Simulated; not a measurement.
The starting structures come from a database of crystals and need not be the phases stable at ambient conditions.

The decay constant κ of evanescent states in the gap governs leakage through a thin film.

Consider the following.

```yaml
crystal:
  lattice:
    - [4.19526, 0.00000, 0.00000]
    - [0.00000, 10.28288, 0.00000]
    - [2.09763, 3.42763, 1.21107]
  atoms:
    - { symbol: Pb, position: [0.00000, 0.97799, 0.00000] }
    - { symbol: S, position: [0.00000, 0.47761, 0.00000] }
```

Space group of this cell: R3m, rock salt. The cell was relaxed by PBE-D3(BJ); by r2SCAN its mean pressure is 1.2 GPa.

Transport runs along the normal of the first two printed cell vectors, the (100) plane of the hexagonal cell of R3m, which is not the cubic (100) plane of rock salt.

No gap correction and no spin-orbit coupling; mid-gap values are interpolated between computed energies.

State the band gap and the smallest decay constant κ at mid-gap according to r2SCAN.

Gap 0.61 eV on a 24×24×24 mesh; κ = 0.082 1/Å, at (0.000, 0.500) of the in-plane reciprocal vectors, nearly tied with (0.500, 0.500). At the zone centre, at the nearest computed energy, the slowest state has κ = 0.13 1/Å.
